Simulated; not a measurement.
Consider the strain energy of Si, cell A over cell B. The value is E(A) − E(B), in meV per atom.

A: Si (diamond, Fd-3m), 2 atoms in the cell, strained: lattice held at the given values, k-point mesh 8×8×8 on the run's own vectors.
```yaml
crystal:
  lattice:
    - [4.49081, 0.00000, 0.00000]
    - [2.24541, 3.88916, 0.00000]
    - [2.24541, 1.29639, 3.66673]
  atoms:
    - { symbol: Si, position: [0.00000, 0.00000, 0.00000] }
    - { symbol: Si, position: [0.25000, 0.25000, 0.25000] }
```

B: Si (diamond, Fd-3m), 2 atoms in the cell, close to its ordinary, unstrained lattice: lattice held at the given values, k-point mesh 9×9×9 on the run's own vectors.
```xyz
2
Lattice="3.8396 0.0000 0.0000 1.9198 3.3252 0.0000 1.9198 1.1084 3.1350" Properties=species:S:1:pos:R:3 pbc="T T T"
Si     0.0000     0.0000     0.0000
Si     1.9198     1.1084     0.7838
```

Computed with an electronic-structure code (plane waves, PAW), the program's default PAW set, cutoff 420 eV, 500 eV for r2SCAN. The structures are at rest with PBE+D3(BJ), within the held lattices; other levels are single points on them. Neutral cells; Fermi-Dirac smearing of at most 0.05 eV in the solids, energies taken to zero width. The lattices are those relaxed with PBE+D3(BJ) or held as stated, so at other levels the solids can be strained, which adds to the spread. A dispersion term (D3(BJ), or D4 for r2SCAN) was computed beside these levels and is taken off wherever the name lacks it. Static lattices, no vibrational contributions. No phonons were computed, so the higher form may be unstable once its symmetry is let go.

Question: What value does PBE+D3(BJ) give?

Answer: 809 meV/atom for A less B, so Si (diamond, Fd-3m) (B) lies lower.

Question: How does the value move with the functional?

Answer: 
```csv
Level,value (meV/atom),less PBE+D3(BJ)
PBE,777,-32
r2SCAN,896,87
r2SCAN+D4,900,91
```

The levels span 123 meV/atom, from PBE (777) to r2SCAN+D4 (900).

The program is an electronic-structure code.
